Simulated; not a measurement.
# Response to strain in Cs2AgBiBr6

Consider Cs2AgBiBr6 (space group Fm-3m, No. 225).

```yaml
crystal:
  lattice:
    - [0.00000, 5.73848, 5.73848]
    - [5.73848, 0.00000, 5.73848]
    - [5.73848, 5.73848, 0.00000]
  atoms:
    - { symbol: Cs, position: [0.25000, 0.25000, 0.25000] }
    - { symbol: Cs, position: [0.75000, 0.75000, 0.75000] }
    - { symbol: Ag, position: [0.50000, 0.50000, 0.50000] }
    - { symbol: Bi, position: [0.00000, 0.00000, 0.00000] }
    - { symbol: Br, position: [0.74863, 0.25137, 0.25137] }
    - { symbol: Br, position: [0.25137, 0.74863, 0.74863] }
    - { symbol: Br, position: [0.25137, 0.74863, 0.25137] }
    - { symbol: Br, position: [0.74863, 0.25137, 0.74863] }
    - { symbol: Br, position: [0.25137, 0.25137, 0.74863] }
    - { symbol: Br, position: [0.74863, 0.74863, 0.25137] }
```

Cartesian axes are those of the cell as printed.

Strains are applied to the cell and any free atomic positions relax; under biaxial strain the out-of-plane vector relaxes too.

All numbers come from PBE/PAW, spin-orbit coupling left out.

Candidates:
(a) strain tensor (xx, yy, zz, yz, xz, xy) = (+1.71, +0.72, −1.30, −0.90, −0.90, +0.93) %
(b) biaxial strain −0.96 %, plane normal [110], relaxed out of plane
(c) uniaxial strain ε_zz = −3.52 %

Base values:

| Item | Value |
|---|---|
| Band gap | 1.32 eV |

Q: Order them by band gap, lowest first.

A: (c) uniaxial strain ε_zz = −3.52 % (1.13 eV), (a) strain tensor (xx, yy, zz, yz, xz, xy) = (+1.71, +0.72, −1.30, −0.90, −0.90, +0.93) % (1.23 eV), (b) biaxial strain −0.96 %, plane normal [110], relaxed out of plane (1.25 eV)

Spin-orbit coupling, missing from the scalar runs, can matter with Bi. Stability against distortions was not tested.
